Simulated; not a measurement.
Several settings converged on SiNi (Pm, 8 atoms in the cell)

```yaml
crystal:
  lattice:
    - [5.15696, 0.00000, 0.00000]
    - [0.00000, 3.33126, 0.00000]
    - [0.00000, 0.00000, 5.58649]
  atoms:
    - { symbol: Si, position: [0.82109, 0.75000, 0.59127] }
    - { symbol: Si, position: [0.17891, 0.25000, 0.41768] }
    - { symbol: Si, position: [0.67891, 0.25000, 0.08232] }
    - { symbol: Si, position: [0.32109, 0.75000, 0.91768] }
    - { symbol: Ni, position: [0.50795, 0.25000, 0.68852] }
    - { symbol: Ni, position: [0.49205, 0.75000, 0.31148] }
    - { symbol: Ni, position: [0.99205, 0.75000, 0.18852] }
    - { symbol: Ni, position: [0.00795, 0.25000, 0.81148] }
```

Base method: PBE (plane waves, PAW).

Base settings: basis.ecutwfc = 420 eV; kpoints.mp_grid.grid = 6 8 5; hamiltonian.xc = pbe; hamiltonian.pseudopotentials = {kind: paw} (the program's default PAW files); scf.occupations.method = gaussian; scf.occupations.width = 0.1 eV.

The count of work is k-points × plane waves × bands × iterations; it is no time. 

**The k-point mesh**

Only quantities that move along the ladder and can be compared are tabulated.

| kpoints.mp_grid.grid | free energy less the last step's (meV/atom) | pressure (GPa) | largest difference of a force vector from the last step's (eV/Å) | count of work / last |
|---|---|---|---|---|
| 1 2 1 | 37.97 | 2.80 | 1.071 | 0.014 |
| 2 2 1 | -160.50 | 1.05 | 0.548 | 0.022 |
| 2 2 2 | -72.03 | 2.02 | 0.148 | 0.039 |
| 3 4 2 | 28.74 | 3.62 | 0.091 | 0.059 |
| 3 5 3 | 11.78 | 3.74 | 0.044 | 0.074 |
| 6 8 5 | 2.13 | 3.46 | 0.023 | 0.34 |
| 8 13 8 | 0.00 | 3.42 | 0.000 | 1.0 |

Coarsest kpoints.mp_grid.grid that holds the free energy within 5 meV/atom of the last step, with all finer ones: 6 8 5, at 0.34 of the last step's count of work; the step before is off by 12 meV/atom.

Coarsest kpoints.mp_grid.grid that holds the forces within 0.02 eV/Å: not settled: the last two steps still differ by 0.023 eV/Å, over half the tolerance, so the ladder does not show it.

Coarsest kpoints.mp_grid.grid that holds the pressure within 1 GPa of the last step, with all finer ones: 3 4 2, at 0.059 of the last step's count of work; the step before is off by 1.4 GPa.

**The k-point mesh at a smearing width of 0.02 eV**

In this ladder: scf.occupations.width = 0.02 eV.

Only quantities that move along the ladder and can be compared are tabulated.

```csv
kpoints.mp_grid.grid,free energy less the last step's (meV/atom),pressure (GPa),largest difference of a force vector from the last step's (eV/Å),count of work / last
3 4 2,30.06,3.69,0.092,0.022
4 5 3,-2.62,3.51,0.044,0.045
5 7 5,-1.61,3.36,0.032,0.083
7 11 7,-0.02,3.45,0.009,0.28
10 16 10,0.00,3.43,0.000,1.0
```

Coarsest kpoints.mp_grid.grid that holds the free energy within 1 meV/atom of the last step, with all finer ones: 7 11 7, at 0.28 of the last step's count of work; the step before is off by 1.6 meV/atom.

Coarsest kpoints.mp_grid.grid that holds the pressure within 0.1 GPa of the last step, with all finer ones: 4 5 3, at 0.045 of the last step's count of work; the step before is off by 0.26 GPa.

Coarsest kpoints.mp_grid.grid that holds the forces within 0.02 eV/Å of the last step, with all finer ones: 7 11 7, at 0.28 of the last step's count of work; the step before is off by 0.032 eV/Å.

**The k-point mesh at a smearing width of 0.3 eV**

In this ladder: scf.occupations.width = 0.3 eV.

Only quantities that move along the ladder and can be compared are tabulated.

```csv
kpoints.mp_grid.grid,free energy less the last step's (meV/atom),pressure (GPa),largest difference of a force vector from the last step's (eV/Å),count of work / last
3 4 2,26.41,3.69,0.065,0.030
4 5 3,-2.95,3.58,0.031,0.052
5 7 5,-0.42,3.46,0.017,0.13
7 11 7,-0.26,3.52,0.002,0.32
10 16 10,0.00,3.52,0.000,1.0
```

Coarsest kpoints.mp_grid.grid that holds the pressure within 0.1 GPa of the last step, with all finer ones: 4 5 3, at 0.052 of the last step's count of work; the step before is off by 0.17 GPa.

Coarsest kpoints.mp_grid.grid that holds the forces within 0.01 eV/Å of the last step, with all finer ones: 7 11 7, at 0.32 of the last step's count of work; the step before is off by 0.017 eV/Å.

Coarsest kpoints.mp_grid.grid that holds the free energy within 2 meV/atom of the last step, with all finer ones: 5 7 5, at 0.13 of the last step's count of work; the step before is off by 2.9 meV/atom.

On the base run: the starting cell comes from a database of computed structures (which also holds hypothetical and non-ambient phases and stackings), without a prior relaxation at this level. Its lattice was rescaled by up to half a per cent. One atom was moved a little off its site on purpose. Spin polarisation is off. In the base run, with a pressure of about 3 GPa the cell is away from its equilibrium volume at this level. The program's pressure includes its estimate of the finite-basis (Pulay) stress.

Keys are those of the program.
